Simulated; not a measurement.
Consider GaNi in the CsCl type structure (space group Pm-3m, No. 221; a = 2.874 Å; not spin-polarised; relaxed with 0.1 eV smearing). Axes: x, y, z lie along the cube axes.

The values are results of PBEsol, without spin-orbit coupling, not measurements.

Base values:

| Quantity | Value |
|---|---|
| Pressure | 0.0 GPa |
| Shortest interatomic distance | 248.9 pm |

Modification: strain tensor (xx, yy, zz, yz, xz, xy) = (+0.20, −0.40, −0.65, +0.49, −0.82, +0.02) %; the atoms relax in the strained cell.

Task: Predict the new pressure, shortest interatomic distance and energy relative to the base.

Result: The pressure (mean of the normal stresses, compression positive) goes from zero to 1.6 GPa; the shortest interatomic distance decreases by 2.9 pm, from 248.9 pm to 246.0 pm; the energy goes up by 1.8 meV/atom.

No phonon test of stability was made. Starting moments died away, wholly or in part, for the base; another magnetic solution may exist. The final runs are not spin-polarised.
